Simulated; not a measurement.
The parent structure is PbSe in the rock salt structure (space group Fm-3m, No. 225; a = 6.041 Å). Axes: x, y, z lie along the cube axes.

Calculations: LDA (PAW, no spin-orbit coupling).

Before the change:

- Valley order: L along ⟨111⟩ 0.05 eV; a point along ⟨110⟩, about 0.6 Å⁻¹ from Γ 0.94 eV

Perturbation: biaxial strain −1.00 %, plane normal [001], relaxed out of plane (Cartesian); in-plane vectors clamped, the third vector and the atoms free.

### Question
What does the calculation give for the energy relative to the base and valley order after the change?

### Answer
The energy goes up by 2.9 meV/atom; the valley order (the lowest conduction-band minima on the path, energy above the VBM, named in the base's zone) goes from L along ⟨111⟩ 0.05 eV; a point along ⟨110⟩, about 0.6 Å⁻¹ from Γ 0.94 eV to L along [1-1-1] 0.02 eV; a point along [1-10], about 0.6 Å⁻¹ from Γ 0.91 eV.

With Pb present, leaving out spin-orbit coupling can change the band edges. No phonon test of stability was made. All final runs are without spin polarisation.
